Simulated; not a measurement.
For PtBi (P6_3/mmc), the program with PBEsol, DFPT electron-phonon coupling, linearised Boltzmann equation gives a transport coupling λ_tr = 0.515 and a Drude plasma energy ħω_p = 6.54 eV along z (a = (4.36, 0.00, 0.00) Å; b = (-2.18, 3.78, 0.00) Å; c = (0.00, 0.00, 5.48) Å).

Estimate the resistivity at 300 K from the high-temperature formula ρ = 2π λ_tr k_B T / (ħ ε₀ ω_p²), and say how the full Boltzmann solution compares.

The scattering rate is 1/τ = 2π λ_tr k_B T/ħ = 1.27e14 s⁻¹ and ω_p = 9.94e15 s⁻¹, so ρ ≈ 14.5 μΩ·cm. The Boltzmann solution gives 14.1 μΩ·cm, 0.97 times the estimate.

A metal at this level (no band gap). Only scattering by harmonic phonons is included (no impurities, grain boundaries, electron-electron scattering or thermal expansion). Spin-orbit coupling is left out, which matters with elements this heavy. The self-energy correction of the phonons between q points moved λ by 4 %. The squared frequency of the phonon mode least converged on the k mesh is uncertain by 14 %. Halving the electron mesh (24x24x16) moves the resistivity by about 2 % at 300 K, the coupling by up to 2 %. Smearing 0.20 eV; phonons on a 4x4x3 q mesh, which this run doesn't test.

Formula and space group known from diffraction (Crystallography Open Database), not checked to be the room-temperature form: PtBi (P6_3/mmc).
